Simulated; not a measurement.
A computed series for anti-perovskite Mn3GeN: magnetic orders

The reference is Mn$_{3}$GeN in the anti-perovskite structure (space group Pm-3m, No. 221; a = 3.765 Å; ferromagnetic; the ideal cubic cell of a known compound).

Each order is relaxed in cell and atoms; arrows give the starting signs on the magnetic atoms.

Level of theory: PBE, PAW, cutoff 420 eV, no spin-orbit coupling.

Notes on the quantities. energy relative to the base: σ→0; to 0.01 eV only: unlike meshes or grids.

```json
[
 {"variant": "base", "energy relative to the base": "0.00 eV/atom", "magnetic state": "ferromagnetic", "largest site moment": "0.75 μB"},
 {"variant": "↑↑↑↓↓↓ start, q = (1/2, 1/2, 1/2), 10 atoms", "energy relative to the base": "…", "magnetic state": "antiferromagnetic (moments cancel)", "largest site moment": "…"},
 {"variant": "↑↓↑↓↑↓ start, q = (0, 1/2, 1/2), 10 atoms", "energy relative to the base": "-0.01 eV/atom", "magnetic state": "antiferromagnetic (moments cancel)", "largest site moment": "1.56 μB"},
 {"variant": "↑↑↓↓↑↓ start, q = (0, 0, 1/2), 10 atoms", "energy relative to the base": "…", "magnetic state": "…", "largest site moment": "2.08 μB"},
 {"variant": "non-magnetic", "energy relative to the base": "+0.05 eV/atom", "magnetic state": "–", "largest site moment": "–"}
]
```

Q: Complete the table.

A: 
- ↑↑↑↓↓↓ start, q = (1/2, 1/2, 1/2), 10 atoms, energy relative to the base: -0.03 eV/atom
- ↑↑↑↓↓↓ start, q = (1/2, 1/2, 1/2), 10 atoms, largest site moment: 1.84 μB
- ↑↑↓↓↑↓ start, q = (0, 0, 1/2), 10 atoms, energy relative to the base: -0.02 eV/atom
- ↑↑↓↓↑↓ start, q = (0, 0, 1/2), 10 atoms, magnetic state: ferrimagnetic

The magnetic state is the one reached from the starting moments; the real material's order can differ, and small cells can't hold many antiferromagnetic ones. No phonon test of stability was made. Spin-polarised in the final run: ↑↑↑↓↓↓ start, q = (1/2, 1/2, 1/2), 10 atoms, base, ↑↓↑↓↑↓ start, q = (0, 1/2, 1/2), 10 atoms and ↑↑↓↓↑↓ start, q = (0, 0, 1/2), 10 atoms; the other runs are not.
